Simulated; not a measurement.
Results of LDA (PAW) for NbO2 (P4₂/mnm, No. 136, 6 atoms in the cell; start mp-2533; high-temperature phase).

Numerical settings: plane-wave cutoff 520 eV, 12×12×18 k mesh (along the axes of the cell as run), Fermi–Dirac smearing 0.05 eV, no spin polarisation, scalar-relativistic PAW data made under PBE.

Cell (relaxed at this level):

```cif
data_Nb2O4
_chemical_formula_sum 'Nb2 O4'
_space_group_name_H-M_alt 'P42/mnm'
_space_group_IT_number 136
_space_group_name_Hall '-P 4n 2n'
_cell_length_a 4.88799
_cell_length_b 4.88799
_cell_length_c 2.86934
_cell_angle_alpha 90.000
_cell_angle_beta 90.000
_cell_angle_gamma 90.000
loop_
_atom_site_label
_atom_site_type_symbol
_atom_site_symmetry_multiplicity
_atom_site_Wyckoff_symbol
_atom_site_fract_x
_atom_site_fract_y
_atom_site_fract_z
_atom_site_occupancy
Nb1 Nb 2 a 0.00000 0.00000 0.00000 1
O1 O 4 f 0.28905 0.28905 0.00000 1
```

Predict the bulk modulus B0.


bulk modulus B0: 270 GPa

The run finds no gap.

Note: the bulk modulus is −V dP/dV from two relaxed cells at ±2 % in volume; the relaxation could not lower the start's symmetry, so the cell can be a saddle point above a distorted one; the missing gap fits this high-temperature phase, which is metallic, while the low-temperature phase, distorted by Nb–Nb pairing, is a semiconductor.

Static lattice: no zero-point or thermal effects.

Relaxing the cell above cost around 2.5 core-minutes (rough) of CPU time, without the two cells at ±2 %.

A start named mp-… is a Materials Project structure, which need not be a measured phase.

The program is a code for electronic structure.
